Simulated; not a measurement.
# Effect of uniaxial strain ε_zz = +3.00 % on CdSe

The parent structure is CdSe in the zinc blende structure (space group F-43m, No. 216; a = 6.1964 Å). Axes: x, y, z lie along the cube axes.

It is then changed as follows: uniaxial strain ε_zz = +3.00 %, all other strain components held at zero, atoms relaxed at fixed cell.

Calculations: PBE, PAW, 420 eV (no SOC). Settings: 9×9×9 k-points, 0.05 eV Fermi–Dirac smearing.

The volume per atom rises by 0.89 Å³, from 29.74 Å³ to 30.63 Å³ and the space group becomes I-4m2 (No. 119) (base: F-43m (No. 216)). The shortest interatomic distance goes up by 0.027 Å to 2.710 Å and the energy goes up by 4.7 meV/atom. The band gap drops by 0.09 eV, from 0.49 eV to 0.40 eV and the gap character remains direct at Γ. The electron mass becomes 0.051 mₑ along z, 0.045 mₑ across (at Γ) (base: 0.052 mₑ (at Γ)) and the valence-band top at Γ (three highest levels, from the VBM) changes from 0.00, 0.00, 0.00 eV to 0.00, 0.00, -0.09 eV. The stress (xx, yy, zz, yz, xz, xy; compression positive) is (-1.06, -1.06, -1.65, 0.00, 0.00, 0.00) GPa.

Effective masses come from finite differences of ±0.01 Å⁻¹. Whether these cells are dynamically stable was not tested. Labels are those of the standard path for the cell's own space group.
